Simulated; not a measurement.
This concerns the energy of the planar defects of cell A: its excess over the perfect crystal divided by two times its cross-section, so a mean of the two. Reaction: 84 Ru (hcp) → cell A.

Cell A: a periodic cell of Ru (hcp, P6₃/mmc) with two planar defects parallel to (0001), composition Ru84, 44.9 Å² in cross-section and 26.0 Å long, its in-plane vectors held at the host's; spin state with PBE: run without spin, k-point mesh 6×6×2.
```
Ru
1.0
    7.20157     0.00000     0.00000
   -3.60078     6.23674     0.00000
    0.00000     0.00000    26.03023
Ru
84
Direct
  0.00000   0.00000   0.99716
  0.04896   0.23793   0.08081
  0.00000   0.00000   0.16241
  0.04799   0.23796   0.24662
  0.00000   0.00000   0.32717
  0.04420   0.23602   0.41019
  0.42114   0.14649   0.00077
  0.47770   0.38412   0.08084
  0.42804   0.14343   0.16346
  0.47676   0.38206   0.24619
  0.42692   0.14437   0.32881
  0.47982   0.39202   0.40888
  0.28913   0.43065   0.99946
  0.33333   0.66667   0.08248
  0.28535   0.42870   0.16303
  0.33333   0.66667   0.24724
  0.28438   0.42874   0.32884
  0.33333   0.66667   0.41249
  0.14152   0.71087   0.99946
  0.18897   0.95104   0.08081
  0.14336   0.71465   0.16303
  0.18997   0.95201   0.24662
  0.14436   0.71562   0.32884
  0.19182   0.95580   0.41019
  0.85351   0.27465   0.00077
  0.90642   0.52230   0.08084
  0.85657   0.28461   0.16346
  0.90529   0.52324   0.24619
  0.85563   0.28255   0.32881
  0.91220   0.52018   0.40888
  0.72535   0.57886   0.00077
  0.76207   0.81103   0.08081
  0.71539   0.57196   0.16346
  0.76204   0.81003   0.24662
  0.71745   0.57308   0.32881
  0.76398   0.80818   0.41019
  0.56935   0.85848   0.99946
  0.61588   0.09358   0.08084
  0.57130   0.85664   0.16303
  0.61794   0.09471   0.24619
  0.57126   0.85564   0.32884
  0.60798   0.08780   0.40888
  0.00000   0.00000   0.49716
  0.18897   0.23793   0.58081
  0.00000   0.00000   0.66241
  0.18997   0.23796   0.74662
  0.00000   0.00000   0.82717
  0.19182   0.23602   0.91019
  0.14152   0.43065   0.49946
  0.33333   0.66667   0.58248
  0.14336   0.42870   0.66303
  0.33333   0.66667   0.74724
  0.14436   0.42874   0.82884
  0.33333   0.66667   0.91249
  0.28913   0.85848   0.49946
  0.47770   0.09358   0.58084
  0.28535   0.85664   0.66303
  0.47676   0.09471   0.74619
  0.28438   0.85564   0.82884
  0.47982   0.08780   0.90888
  0.42114   0.27465   0.50077
  0.61588   0.52230   0.58084
  0.42804   0.28461   0.66346
  0.61794   0.52324   0.74619
  0.42692   0.28255   0.82881
  0.60798   0.52018   0.90888
  0.56935   0.71087   0.49946
  0.76207   0.95104   0.58081
  0.57130   0.71465   0.66303
  0.76204   0.95201   0.74662
  0.57126   0.71562   0.82884
  0.76398   0.95580   0.91019
  0.72535   0.14649   0.50077
  0.90642   0.38412   0.58084
  0.71539   0.14343   0.66346
  0.90529   0.38206   0.74619
  0.71745   0.14437   0.82881
  0.91220   0.39202   0.90888
  0.85351   0.57886   0.50077
  0.04896   0.81103   0.58081
  0.85657   0.57196   0.66346
  0.04799   0.81003   0.74662
  0.85563   0.57308   0.82881
  0.04420   0.80818   0.91019
```

Reference: Ru (hcp, P6₃/mmc), 14 atoms in the cell, the relaxed perfect crystal repeated, atoms not moved again; spin state with PBE: run without spin, k-point mesh 6×6×9 on the run's own vectors.

Computed with an electronic-structure code (plane waves, PAW), the program's default PAW set, cutoff 420 eV, 500 eV for r2SCAN. The structures are at rest with PBE, within the held lattices; other levels are single points on them. Neutral cells; Fermi-Dirac smearing of at most 0.10 eV in the solids, energies taken to zero width. The lattices are those relaxed with PBE, so at other levels the solids can be strained, which adds to the spread. Larger cells are relaxed from a start prepared with the learned potential CHGNet, on a coarser mesh till forces fall under 0.03 eV/Å, which some starts already meet. A dispersion term (D3(BJ), or D4 for r2SCAN) was computed beside these levels and is taken off wherever the name lacks it. The PAW files were made for PBE and serve at the other functionals too. Space groups of crystals are read within 0.01 Å. Static lattices, no vibrational contributions. Cells are local rest points, mostly with their start's symmetry. No correction for cell size. The meshes may leave some tens of mJ/m² unsettled. Cell A has symmetry P-3c1 within 0.02 Å and got no random move, so less symmetric positions, which may lie lower, weren't tried. Values are rounded to 10 mJ/m².

Q: What is the computed value (PBE)?

A: 1110 mJ/m², for 84 Ru (hcp) → cell A.

Q: What do the other levels give, and how wide is the spread?

A: 
| Level | value (mJ/m²) | less PBE |
|---|---|---|
| r2SCAN | 1170 | 60 |

The levels shown span only 60 mJ/m², too little to tell them apart.

The program is a quantum-chemistry and plane-wave code.
